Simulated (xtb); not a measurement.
xtb 6.7.1, GFN1-xTB: Mg(Cp)2 anion ([Mg+2].c1cc[cH-]c1.c1cc[cH-]c1), charge -1, multiplicity 2, 21 atoms. The geometry is a generated start, not checked to be a minimum at this level.

```
Item                                                                                                           Result
------------------------  -------------------------------------------------------------------------------------------
method                                                                                                       GFN1-xTB
--acc                                                                                                     1 (default)
--etemp (K)                                                                                             300 (default)
detailed input (--input)  none: ANC optimiser, Lindh (1995) Hessian, microcycle=20, maxdispl=1.0, hlow=0.01 (default)
basis functions                                                                                                    64
valence electrons                                                                                                  53
```

```xyz
21

Mg     0.0117    -0.0011     0.0218
C     -0.4158    -2.2253     0.2980
C      0.8349    -1.9302     0.8842
C      1.7072    -1.5065    -0.1431
C      0.9941    -1.5382    -1.3606
C     -0.3169    -1.9819    -1.0876
H     -1.2418    -2.7163     0.7931
H      1.1241    -2.1721     1.8969
H      2.7735    -1.3607    -0.0420
H      1.4232    -1.4133    -2.3444
H     -1.0548    -2.2532    -1.8289
C     -1.6651     1.5607    -0.1020
C     -0.5957     2.0026    -0.9078
C      0.5218     2.2151    -0.0725
C      0.1415     1.9043     1.2521
C     -1.2117     1.5001     1.2324
H     -2.6922     1.4539    -0.4214
H     -0.6677     2.2911    -1.9467
H      1.4395     2.7051    -0.3644
H      0.7214     2.1186     2.1386
H     -1.8312     1.3471     2.1044
```

Charge -1 and multiplicity 2 are set for this test and not shown to be the ground state. GFN-xTB has no spin term: --uhf 1 sets the occupations alone.

The structure is relaxed from this start with --opt LEVEL for the levels crude, sloppy, loose, lax, normal, tight, vtight, extreme, once each. Up to the end of the extreme run atoms move by at most 1.5 Å along an axis.

### Question
What is the loosest level that ends within 1 meV of the extreme run, and how many cycles does it take?

### Answer
normal: 33 cycles against 76, ending 0.36 meV above.

```tsv
level	cycles	energy above the extreme run (meV)	gradient norm (eV/Å)
crude	17	50	0.32
sloppy	20	39	0.093
loose	20	39	0.093
lax	21	39	0.081
normal	33	0.36	0.025
tight	34	0.35	0.013
vtight	72	under 0.01	0.0016
extreme	76	—	0.0025
```
